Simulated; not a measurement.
**CdS: alloy series**

The reference is CdS in the zinc blende structure (space group F-43m, No. 216; a = 5.824 Å).

The other end (x = 1) is AgS in the zinc blende structure (space group F-43m, No. 216; a hypothetical phase, not in the database extracts checked): 21.75 Å³/atom, gap zero; this end may not be an ambient phase.

Ag replaces a fraction x of Cd; each row is one arrangement (x, atoms in the cell, starting space group or random), fully relaxed.

Levels (PAW): PBEsol (420 eV, scalar-relativistic without spin-orbit coupling); r2SCAN (500 eV, no spin-orbit coupling).

Pressures by level, all at the geometries relaxed with PBEsol:

| case | PBEsol | r2SCAN |
|---|---|---|
| base | 0.0 GPa | 1.8 GPa |
| x(Ag) = 0.25, 8 atoms, Cm | 0.0 GPa | 2.0 GPa |
| x(Ag) = 0.5, 8 atoms, Pmn2_1 | 0.0 GPa | 2.2 GPa |

Single points use the geometry relaxed with PBEsol. Their cutoffs differ, which shifts pressures a little. These are small ordered cells, not random alloys; other orderings at the same x differ. Stability against distortions was not tested. All final runs are without spin polarisation. An odd electron count without spin: Cd3AgS4 and AgS.
